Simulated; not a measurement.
Take HfO2 in the fluorite structure (space group Fm-3m, No. 225; a = 5.0976 Å) as the base. Axes: x, y, z lie along the cube axes.

Method: PBE (plane waves to 420 eV, PAW, without spin-orbit coupling).

Base values:

Pressure: 0.00 GPa
Band gap: 3.75 eV
Shortest interatomic distance: 2.207 Å

Modification: tensor shear ε_xy = +1.71 % (engineering shear γ = 0.0342), atoms relaxed at fixed cell.

Question: Predict the new pressure.

Answer: The pressure (mean of the normal stresses, compression positive) goes from zero to 0.16 GPa.

Question: Predict the new largest internal atomic displacement.

Answer: The largest internal atomic displacement is 0.012 Å.

Question: Predict the new band gap.

Answer: The band gap stays 3.75 eV.

Question: Estimate the effect on the shortest interatomic distance.

Answer: The shortest interatomic distance decreases by 0.018 Å (2.207 Å → 2.189 Å).

With Hf present, leaving out spin-orbit coupling can change the band edges. The cells carry an imposed strain or load. No phonon test of stability was made. This is not the structure that HfO2 has at room temperature and ambient pressure.

The program is a first-principles code.
